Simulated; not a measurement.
Model: Si(100) 2x1 dimer surface, one row of 4 dimers, 5 layers, bottom layer H-capped and fixed, every top atom capped by H; cell 7.7 x 15.3 Å; two neighbouring H replaced by NH2; about 5 Å thick over the host's atoms, 24 atoms held; the lower dihydride is canted and the layers over it are shifted sideways by a few tenths of an Å, alike in all states. Calculation: PBE-D3(BJ) (plane waves to 420 eV, PAW). Sampling: 2x1x1 k points. The slab states were run without spin polarisation. No Hubbard U. Slab thickness, cell and mesh are as stated and are not converged limits. No zero-point or entropy terms are included. Each state was relaxed from one prepared geometry.

End state of this step: NH3 attacks the fragment of DMZ (once exchanged) and alkane forms. Atoms near the product:

```
atom    x (Å)   y (Å)   z (Å)
------  -----  ------  ------
H(60)   8.819  12.115   8.998
H(61)   4.604  12.103   8.991
N(62)   4.901   8.321   9.221
H(64)   4.819   9.202   9.731
N(65)   8.483   8.348   9.225
H(66)   8.397   9.305   9.579
H(67)   8.970   7.814   9.952
Zn(a0)  6.396   7.303   9.681
C(a5)   6.840  10.858  11.231
H(a6)   7.887  11.159  11.349
H(a7)   6.576  10.859  10.168
H(a8)   6.200  11.574  11.760
N(b0)   7.210   5.987  10.674
H(b1)   6.695   9.857  11.655
H(b2)   6.585   5.253  11.008
H(b3)   7.988   5.512  10.214
```

What energy does it take to move CH4 into the gas, one a cell, with the surface relaxed behind it, and what are its closest contacts before it leaves?

0.16 eV. Its closest contacts to the rest of the cell: H(a7)...H(64) 2.45 Å, H(a7)...H(66) 2.47 Å, H(a7)...H(61) 2.61 Å.

Here DMZ is dimethylzinc.
